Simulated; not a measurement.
Cell and atoms of amorphous Ge₂₄N₃₂: The frame is taken from the quench, at a set temperature of 300 K (mean kinetic temperature of the stretch 344 K), run with the CHGNet potential and a short-range wall. N atoms were pushed apart under 1.9 Å during the dynamics, to hinder bonds among them. The volume is set by the preparation, not predicted. It is a model cell: composition and starting density were chosen by hand, and all elements were melted together. Levels lie close to the Fermi energy in this frame, and no moments were tried. The stretch lasted under a few ps.

```yaml
crystal:
  lattice:
    - [9.27402, 0.00000, 0.00000]
    - [0.00000, 9.27402, 0.00000]
    - [0.00000, 0.00000, 9.27402]
  atoms:
    - { symbol: Ge, position: [0.63688, 0.37273, 0.95036] }
    - { symbol: Ge, position: [0.60133, 0.05371, 0.88870] }
    - { symbol: Ge, position: [0.34730, 0.23353, 0.82052] }
    - { symbol: Ge, position: [0.23250, 0.52701, 0.25112] }
    - { symbol: Ge, position: [0.31628, 0.20181, 0.18666] }
    - { symbol: Ge, position: [0.15492, 0.00211, 0.35715] }
    - { symbol: Ge, position: [0.40624, 0.85015, 0.16215] }
    - { symbol: Ge, position: [0.09992, 0.01780, 0.65235] }
    - { symbol: Ge, position: [0.52126, 0.49860, 0.53812] }
    - { symbol: Ge, position: [0.95353, 0.36557, 0.05859] }
    - { symbol: Ge, position: [0.00067, 0.72775, 0.82368] }
    - { symbol: Ge, position: [0.21721, 0.29040, 0.51225] }
    - { symbol: Ge, position: [0.99751, 0.71902, 0.16547] }
    - { symbol: Ge, position: [0.82520, 0.42397, 0.68976] }
    - { symbol: Ge, position: [0.88138, 0.18166, 0.43026] }
    - { symbol: Ge, position: [0.98353, 0.56137, 0.48662] }
    - { symbol: Ge, position: [0.69297, 0.06436, 0.19776] }
    - { symbol: Ge, position: [0.24560, 0.70662, 0.58172] }
    - { symbol: Ge, position: [0.10752, 0.02432, 0.01783] }
    - { symbol: Ge, position: [0.57746, 0.21585, 0.56013] }
    - { symbol: Ge, position: [0.70097, 0.73576, 0.01761] }
    - { symbol: Ge, position: [0.51681, 0.53828, 0.20723] }
    - { symbol: Ge, position: [0.71748, 0.73425, 0.38255] }
    - { symbol: Ge, position: [0.36967, 0.60855, 0.84718] }
    - { symbol: N, position: [0.89577, 0.73361, 0.99680] }
    - { symbol: N, position: [0.18576, 0.20966, 0.68735] }
    - { symbol: N, position: [0.58112, 0.84887, 0.89043] }
    - { symbol: N, position: [0.65947, 0.85337, 0.18326] }
    - { symbol: N, position: [0.81983, 0.36224, 0.87605] }
    - { symbol: N, position: [0.49829, 0.12941, 0.73655] }
    - { symbol: N, position: [0.18582, 0.66062, 0.77426] }
    - { symbol: N, position: [0.41797, 0.32097, 0.51237] }
    - { symbol: N, position: [0.44102, 0.40748, 0.87004] }
    - { symbol: N, position: [0.37316, 0.67179, 0.23190] }
    - { symbol: N, position: [0.93509, 0.36140, 0.52806] }
    - { symbol: N, position: [0.88606, 0.11276, 0.22859] }
    - { symbol: N, position: [0.11633, 0.89414, 0.17763] }
    - { symbol: N, position: [0.98734, 0.02887, 0.48797] }
    - { symbol: N, position: [0.89788, 0.62134, 0.66544] }
    - { symbol: N, position: [0.25559, 0.16181, 0.99025] }
    - { symbol: N, position: [0.16391, 0.20990, 0.33322] }
    - { symbol: N, position: [0.58859, 0.17105, 0.04254] }
    - { symbol: N, position: [0.64197, 0.53830, 0.37117] }
    - { symbol: N, position: [0.96218, 0.15478, 0.08058] }
    - { symbol: N, position: [0.42676, 0.78229, 0.97394] }
    - { symbol: N, position: [0.64914, 0.53965, 0.05104] }
    - { symbol: N, position: [0.05698, 0.94085, 0.83275] }
    - { symbol: N, position: [0.36355, 0.38645, 0.20054] }
    - { symbol: N, position: [0.36772, 0.01855, 0.25618] }
    - { symbol: N, position: [0.91518, 0.68971, 0.35224] }
    - { symbol: N, position: [0.68357, 0.13164, 0.41424] }
    - { symbol: N, position: [0.64940, 0.38387, 0.63672] }
    - { symbol: N, position: [0.08786, 0.54613, 0.11970] }
    - { symbol: N, position: [0.20511, 0.88887, 0.53214] }
    - { symbol: N, position: [0.43176, 0.64074, 0.64465] }
    - { symbol: N, position: [0.18416, 0.55478, 0.46108] }
```

These are PBE, scalar-relativistic without spin-orbit coupling (plane waves to 420 eV, PAW) values and carry that method's errors. Sampling: the zone centre alone; Fermi-Dirac width 0.02 eV; no spin polarisation. One k-point is coarse where levels lie close to the Fermi energy, as here: forces can move by some tenths of an eV/Å on a denser mesh.

Task: What static pressure (without the ions' kinetic part) does the frame have on this sampling and cutoff?

Result: -2.57 GPa

Task: Which atoms bear the largest forces, and how large is the r.m.s. force component?

Result: N36 (3.51 eV/Å along [0.27, 0.31, -0.91]), N48 (3.03 eV/Å along [0.53, 0.85, 0.06]), N45 (3.01 eV/Å along [0.60, 0.24, -0.77]), N44 (2.66 eV/Å along [-0.43, -0.20, 0.88]), Ge18 (2.50 eV/Å along [0.85, -0.13, 0.51]), N46 (2.47 eV/Å along [-0.32, 0.61, 0.72]), Ge2 (2.37 eV/Å along [-0.20, -0.65, -0.73]), Ge14 (2.24 eV/Å along [0.87, 0.47, 0.15]). The r.m.s. component is 0.91 eV/Å.
